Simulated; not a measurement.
## (ZnS)8/(CdS)6 wurtzite (0001) superlattice on ZnS (ZnS held in this type, which need not be the stable form)

A (0001) superlattice of 8 layers of ZnS and 6 of CdS (both in the wurtzite type), in-plane lattice that of ZnS; the cell holds Zn8S14Cd6 (ZnS held in this type, which need not be the stable form). Offsets are the edge of CdS less that of ZnS.

Levels used, each named beside its values: PBE (plane waves to 420 eV, PAW); HSE06 (plane waves to 420 eV, PAW). Geometries and values that name no level are of the first. No spin–orbit coupling; PBE gaps are too small against experiment. Its k-point mesh 9×9×1, Fermi–Dirac width 0.01 eV. HSE06 ran on meshes of its own (6×6×3); its edges and gaps are taken over the mesh and over extra points off it, mostly where PBE has its edges.

* **period**: 47.19 Å
* **in-plane lattice vector**: 3.845 Å
* **strain of bulk CdS held on this lattice, in plane and along the normal**: -8.37 %, then +7.21 %
* **PBE gap of the superlattice over the mesh and listed points off it**: 0.54 eV
* **slope of the mean potential energy in ZnS**: +4.0 MV/cm × e
* **slope of the mean potential energy in CdS**: -4.5 MV/cm × e
* **valence offset, CdS less ZnS (PBE)**: +0.36 eV
* **conduction offset, CdS less ZnS (PBE)**: -1.09 eV
* **valence offset, CdS less ZnS (HSE06 edges on the PBE line-up)**: +0.45 eV
* **conduction offset, CdS less ZnS (HSE06 edges on the PBE line-up)**: -1.23 eV

```
CELL_PARAMETERS angstrom
      3.84492     0.00000     0.00000
     -1.92246     3.32980     0.00000
      0.00000     0.00000    47.18578
ATOMIC_POSITIONS crystal
  Zn 0.33333 0.66667 0.00069
  S  0.33333 0.66667 0.05045
  Zn 0.66667 0.33333 0.06750
  S  0.66667 0.33333 0.11725
  Zn 0.33333 0.66667 0.13433
  S  0.33333 0.66667 0.18409
  Zn 0.66667 0.33333 0.20117
  S  0.66667 0.33333 0.25093
  Zn 0.33333 0.66667 0.26801
  S  0.33333 0.66667 0.31777
  Zn 0.66667 0.33333 0.33485
  S  0.66667 0.33333 0.38461
  Zn 0.33333 0.66667 0.40169
  S  0.33333 0.66667 0.45143
  Zn 0.66667 0.33333 0.46838
  S  0.66667 0.33333 0.51787
  Cd 0.33333 0.66667 0.54187
  S  0.33333 0.66667 0.59534
  Cd 0.66667 0.33333 0.61947
  S  0.66667 0.33333 0.67293
  Cd 0.33333 0.66667 0.69706
  S  0.33333 0.66667 0.75052
  Cd 0.66667 0.33333 0.77464
  S  0.66667 0.33333 0.82811
  Cd 0.33333 0.66667 0.85222
  S  0.33333 0.66667 0.90569
  Cd 0.66667 0.33333 0.92985
  S  0.66667 0.33333 0.98361
```
